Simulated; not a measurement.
Cells marked so need not be the phases stable at ambient conditions, and some may be hypothetical.

 Where the default PAW files enter, the runs use the earlier of the program's two default sets.

No gap correction and no spin-orbit coupling; mid-gap values are interpolated between computed energies.

A. AlInSb₂ (P-4m2, not sure to be the ambient phase, 4 atoms a cell, 32.2 Å³ an atom), along the normal of (100)
B. Hf3N4 (I-43d, not sure to be the ambient phase, 14 atoms a cell, 10.8 Å³ an atom, -2 GPa at this level), along the normal of (001)
C. GaP (R-3m, not sure to be the ambient phase, 4 atoms a cell, 21.0 Å³ an atom, -2 GPa at this level), along the normal of (110)
D. HgTe (P3_221, not sure to be the ambient phase, 6 atoms a cell, 30.3 Å³ an atom), along the normal of (110)
E. VBiO4 (I4_1/a, the tetragonal scheelite form known above room temperature, not the monoclinic ambient phase, 12 atoms a cell, 12.7 Å³ an atom), along the normal of (110)

### Question
Rank these by mid-gap decay constant of the slowest evanescent state (lowest first), as r2SCAN gives it.

### Answer
A (0.06 1/Å), C (0.10 1/Å), D (0.13 1/Å), B (0.18 1/Å), E (0.31 1/Å)
